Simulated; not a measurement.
NaI (Fm-3m), PBEsol with spin-orbit coupling, rigid bands: Condition of this run: spin-orbit coupling switched on. band gap 3.25 eV, N_c = 3.44e18 cm⁻³ and N_v = 9.89e19 cm⁻³ at 300 K, conductivity masses of 0.265 mₑ (electrons) and 1.61 mₑ (holes). Take k_BT = 0.02585 eV.

Question: A film of it is 3 nm thick. Estimate the confinement energies in an infinite well.

Answer: ħ²π²/(2m t²) = 0.376 eV·nm²/(m/mₑ × t²) gives 158 meV for electrons and 26.0 meV for holes, so the gap would widen to about 3.43 eV. Finite barriers and nonparabolic bands lower this, and with several valleys or bands the heaviest mass along the normal sets the lowest level, not this average.

Question: What thermal injection velocity √(2k_BT/πm) limits a ballistic channel?

Answer: 1.05e7 cm/s for electrons and 4.24e6 cm/s for holes, a ratio of √(m_h/m_e) = 2.46, for dilute carriers.

Question: Find the intrinsic carrier density and the intrinsic Fermi level.

Answer: n_i = √(N_c N_v) exp(−E_g/2k_BT) = 1.84e19 × exp(−62.86) = 9.3e-9 cm⁻³. The level lies (k_BT/2) ln(N_v/N_c) = 43 meV from mid-gap (positive towards the conduction band). Each 0.1 eV added to the gap lowers n_i by a factor of 6.9.

Rigid, parabolic bands with the computed gap; masses take one relaxation time for all states.
